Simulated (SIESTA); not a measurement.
A self-consistent single point of a (001) slab of CaBr2 (cut from a parent of space group no. 58; 12 atoms in the cell) with SIESTA.

Computed with GGA PBEsol, numerical atomic orbitals TZP, PseudoDojo PBEsol standard norm-conserving potentials (rewritten from UPF to PSML) run with SIESTA 5.4.2.

The change in words: vacuum of 6 angstrom (first run: 14 Å); Slab.DipoleCorrection: default → vacuum. Reference geometry:
```yaml
crystal:
  lattice:
    - [6.68825, 0.00000, 0.00000]
    - [0.00000, 6.94006, 0.00000]
    - [0.00000, 0.00000, 20.58139]
  atoms:
    - { symbol: Ca, position: [0.00000, 0.00000, 0.44671] }
    - { symbol: Ca, position: [0.50000, 0.50000, 0.34011] }
    - { symbol: Br, position: [0.27545, 0.32747, 0.44671] }
    - { symbol: Br, position: [0.72455, 0.67253, 0.44671] }
    - { symbol: Br, position: [0.77545, 0.17253, 0.34011] }
    - { symbol: Br, position: [0.22455, 0.82747, 0.34011] }
    - { symbol: Ca, position: [0.00000, 0.00000, 0.65989] }
    - { symbol: Ca, position: [0.50000, 0.50000, 0.55329] }
    - { symbol: Br, position: [0.27545, 0.32747, 0.65989] }
    - { symbol: Br, position: [0.72455, 0.67253, 0.65989] }
    - { symbol: Br, position: [0.77545, 0.17253, 0.55329] }
    - { symbol: Br, position: [0.22455, 0.82747, 0.55329] }
```

Reference input (self-consistent single point, DFT, GGA PBEsol, numerical atomic orbitals TZP, PseudoDojo PBEsol standard norm-conserving potentials (rewritten from UPF to PSML)): XC.functional = GGA; XC.authors = PBEsol; potentials = PseudoDojo PBEsol standard; PAO.BasisSize = TZP; PAO.EnergyShift = 0.01 Ry; MeshCutoff = 300 Ry; kgrid.MonkhorstPack = 2 2 1; OccupationFunction = FD; ElectronicTemperature = 50 meV; MaxSCFIterations = 150; SCF.Mixer.Method = Pulay; SCF.Mixer.Weight = 0.2. This run's input differs from it in these lines:

```diff
@@ -14,3 +14,3 @@
      0.000000000    1.037650086    0.000000000
-     0.000000000    0.000000000    3.077248217
+     0.000000000    0.000000000    1.881120234
 %endblock LatticeVectors
@@ -18,14 +18,14 @@
 %block AtomicCoordinatesAndAtomicSpecies
-     0.000000000    0.000000000   17.373782602  1
-     6.319475652    6.557404455   13.228079654  1
-     3.481399137    4.294706473   17.373782602  2
-     9.157552168    8.820102436   17.373782602  2
-     9.800874789    2.262697981   13.228079654  2
-     2.838076515   10.852110928   13.228079654  2
-     0.000000000    0.000000000   25.665110710  1
-     6.319475652    6.557404455   21.519407763  1
-     3.481399137    4.294706473   25.665110710  2
-     9.157552168    8.820102436   25.665110710  2
-     9.800874789    2.262697981   21.519407763  2
-     2.838076515   10.852110928   21.519407763  2
+     0.000000000    0.000000000    9.814883950  1
+     6.319475652    6.557404455    5.669169713  1
+     3.481399137    4.294706473    9.814883950  2
+     9.157552168    8.820102436    9.814883950  2
+     9.800874789    2.262697981    5.669169713  2
+     2.838076515   10.852110928    5.669169713  2
+     0.000000000    0.000000000   18.106217324  1
+     6.319475652    6.557404455   13.960503086  1
+     3.481399137    4.294706473   18.106217324  2
+     9.157552168    8.820102436   18.106217324  2
+     9.800874789    2.262697981   13.960503086  2
+     2.838076515   10.852110928   13.960503086  2
 %endblock AtomicCoordinatesAndAtomicSpecies
@@ -44,2 +44,3 @@
 ElectronicTemperature        50.0 meV
+Slab.DipoleCorrection        vacuum
```

Log, with long lists cut:

```
        iscf     Eharris(eV)        E_KS(eV)     FreeEng(eV)     dDmax    Ef(eV) dHmax(eV)
   scf:    1    -7642.479282    -7634.312706    -7634.312706  1.644175 -4.068341  4.839133
   scf:    2    -7635.570353    -7634.975398    -7634.975398  0.075631 -4.759321  3.426869
   scf:    3    -7635.738290    -7635.461268    -7635.461268  0.138248 -3.913811  0.875037
   scf:    4    -7635.503049    -7635.488159    -7635.488159  0.013960 -4.201257  0.393506
   scf:    5    -7635.489079    -7635.490524    -7635.490524  0.014881 -3.672076  0.116030
   scf:    6    -7635.494180    -7635.492978    -7635.492978  0.008227 -3.677108  0.018348
   scf:    7    -7635.493073    -7635.493034    -7635.493034  0.001177 -3.687664  0.003894
   scf:    8    -7635.493043    -7635.493038    -7635.493038  0.000613 -3.688380  0.002070
   scf:    9    -7635.493039    -7635.493039    -7635.493039  0.000232 -3.687047  0.001324
   scf:   10    -7635.493040    -7635.493039    -7635.493039  0.000091 -3.687497  0.000202
   scf:   11    -7635.493039    -7635.493039    -7635.493039  0.000034 -3.687568  0.000013
   scf:   12    -7635.493039    -7635.493039    -7635.493039  0.000003 -3.687564  0.000014
SCF Convergence by DM+H criterion
max |DM_out - DM_in|         :     0.0000026332
max |H_out - H_in|      (eV) :     0.0000143702
SCF cycle converged after 12 iterations

Using DM_out to compute the final energy and forces

siesta: E_KS(eV) =            -7635.4930

siesta: E_KS - E_eggbox =     -7635.4930

siesta: Atomic forces (eV/Ang):
     1   -0.000000    0.000000   -0.203298
     2    0.000000    0.000000    0.916871
     3   -0.040221    0.089630   -0.112002
     4    0.040221   -0.089630   -0.112002
     5   -0.256332    0.316084   -0.308720
     6    0.256332   -0.316084   -0.308720
     7   -0.000000    0.000000   -0.916870
     8   -0.000000    0.000000    0.203298
     9   -0.256332   -0.316084    0.308720
    10    0.256332    0.316084    0.308720
    11   -0.040221   -0.089630    0.112002
   [... lines left out ...]
siesta: FreeEng =     -7635.493039
siesta: Cell volume =        583.988106 Ang**3
siesta:         -14.54524822        -12.97029651  kBar
   [... lines left out ...]
     1     0.412682    9.587318  Ca
     2     0.797599    9.202401  Ca
     3    -0.255108    7.255108  Br
     4    -0.255108    7.255108  Br
     5    -0.350032    7.350032  Br
     6    -0.350032    7.350032  Br
     7     0.797599    9.202401  Ca
     8     0.412682    9.587318  Ca
     9    -0.350032    7.350032  Br
    10    -0.350032    7.350032  Br
    11    -0.255108    7.255108  Br
    12    -0.255108    7.255108  Br
 Total     0.000000
```

The run converged in 12 iterations. Against the reference run the free energy goes down by 7.8 meV/atom, the largest force goes from 1.030 to 0.917 eV/Å and the gap on the mesh goes from 3.110 to 3.071 eV.

The starting cell comes from a database of computed structures (which also holds hypothetical and non-ambient phases and stackings), without a prior relaxation at this level. The slab is cut from that crystal, and its faces are unrelaxed. Its lattice was rescaled by up to half a per cent. Spin polarisation is off, though cut faces can carry moments; a gap of a slab can lie between surface states. Values carry the incompleteness of an atom-centred basis. The basis of the alkali or alkaline-earth atoms may lack their empty d shell, which can raise the gap.
